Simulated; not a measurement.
Antifluorite Li₂S, treated with PBEsol (plane waves, PAW).

Settings: plane-wave cutoff 520 eV, 10×10×10 k mesh, Fermi–Dirac smearing 0.01 eV, scalar-relativistic PAW data made under PBE.

Cell (relaxed at this level):

```
CELL_PARAMETERS angstrom
      0.00000     2.82747     2.82747
      2.82747     0.00000     2.82747
      2.82747     2.82747     0.00000
ATOMIC_POSITIONS crystal
  Li 0.25000 0.25000 0.25000
  Li 0.75000 0.75000 0.75000
  S  0.00000 0.00000 0.00000
```

Q: What does this level give for the bulk modulus, band gap, smallest direct gap on the k points sampled and pressure derivative B′ of the bulk modulus?

A: 
bulk modulus: 42.1 GPa
band gap: 3.20 eV (indirect)
smallest direct gap on the k points sampled: 4.21 eV
pressure derivative B′ of the bulk modulus: 3.9

It cost roughly 19 core-seconds of CPU time.
